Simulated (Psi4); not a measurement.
Psi4 1.11, HF/def2-svp, scf_type pk: Sn(Br)(OH)(NH2)2 ([NH2][Sn]([NH2])([OH])[Br]), 10 atoms. The geometry is a generated start, not checked to be a minimum at this level.

```json
{
  "task": "energy",
  "method": "scf",
  "basis": "def2-svp",
  "memory": "7 GB",
  "e_convergence": "1e-08",
  "d_convergence": "1e-07",
  "guess": "auto, which took SAD (default)",
  "diis_max_vecs": "10 (default)",
  "scf_initial_accelerator": "adiis (default)",
  "effective_core_potentials": "those of the basis set, past Kr",
  "basis_functions": "125"
}
```

```xyz
10

N     -1.4368    -1.1022     0.3484
Sn    -0.0087     0.3398     0.1761
N      1.9114    -0.2657    -0.0629
O     -0.4761     1.4437    -1.3653
Br    -0.0737     1.8141     2.1469
H     -1.0538    -2.0331     0.2285
H     -1.8741    -1.0945     1.2643
H      2.4485     0.4570    -0.5337
H      1.9728    -1.0892    -0.6538
H     -1.4095     1.5304    -1.5486
```
Charge 0, spin multiplicity 1.

The reference run uses exact four-centre integrals (scf_type = pk). One run each, on a shared machine, so no times are given.

Settings tried, all else as in the reference:
- scf_type = dfdirj+cosx, cosx_radial_points_final = 50, cosx_spherical_points_final = 194
- scf_type = cd, cholesky_tolerance = 1e-06
- scf_type = cd, cholesky_tolerance = 0.001
- scf_type = dfdirj+cosx, cosx_radial_points_final = 75, cosx_spherical_points_final = 302
- scf_type = mem_df
- scf_type = dfdirj+cosx, cosx_radial_points_final = 25, cosx_spherical_points_final = 50
- scf_type = cd, cholesky_tolerance = 0.0001 (default)
- scf_type = cd, cholesky_tolerance = 0.01
- scf_type = cd, cholesky_tolerance = 1e-05
- scf_type = dfdirj+snlink
- scf_type = dfdirj+link
- scf_type = dfdirj+cosx

### Question
Which settings reproduce the reference to 1.0 meV/atom in energy?

### Answer
Within it: scf_type = dfdirj+cosx, cosx_radial_points_final = 75, cosx_spherical_points_final = 302; scf_type = cd, cholesky_tolerance = 1e-06; scf_type = dfdirj+snlink; scf_type = dfdirj+link; scf_type = cd, cholesky_tolerance = 1e-05; scf_type = dfdirj+cosx, cosx_radial_points_final = 50, cosx_spherical_points_final = 194; scf_type = mem_df; scf_type = cd, cholesky_tolerance = 0.01. Outside: scf_type = dfdirj+cosx, cosx_radial_points_final = 25, cosx_spherical_points_final = 50; scf_type = cd, cholesky_tolerance = 0.0001 (default); scf_type = dfdirj+cosx; scf_type = cd, cholesky_tolerance = 0.001.

```tsv
setting	energy against the reference
scf_type = dfdirj+cosx, cosx_radial_points_final = 75, cosx_spherical_points_final = 302	+0.012 meV/atom
scf_type = cd, cholesky_tolerance = 1e-06	+0.14 meV/atom
scf_type = dfdirj+snlink	−0.25 meV/atom
scf_type = dfdirj+link	−0.25 meV/atom
scf_type = cd, cholesky_tolerance = 1e-05	+0.42 meV/atom
scf_type = dfdirj+cosx, cosx_radial_points_final = 50, cosx_spherical_points_final = 194	−0.48 meV/atom
scf_type = mem_df	+0.65 meV/atom
scf_type = cd, cholesky_tolerance = 0.01	−0.71 meV/atom
scf_type = dfdirj+cosx, cosx_radial_points_final = 25, cosx_spherical_points_final = 50	+2.7 meV/atom
scf_type = cd, cholesky_tolerance = 0.0001 (default)	+3.7 meV/atom
scf_type = dfdirj+cosx	−8.1 meV/atom
scf_type = cd, cholesky_tolerance = 0.001	+30 meV/atom
```

The loosest Cholesky tolerance, 0.01, falls within the limit only by a chance cancellation of errors: the tighter 0.001 is off by +30 meV/atom, so 0.01 isn't a safe choice. Total energies are compared; such shifts often cancel in part in energy differences. The DFDIRJ builders fit J, which adds its shift to that of exchange. Psi4 runs the final COSX grid once, on the density of the start grid. Also tried and not ranked: scf_type = direct (same energy as a listed run). The tolerance is a choice made for this comparison.
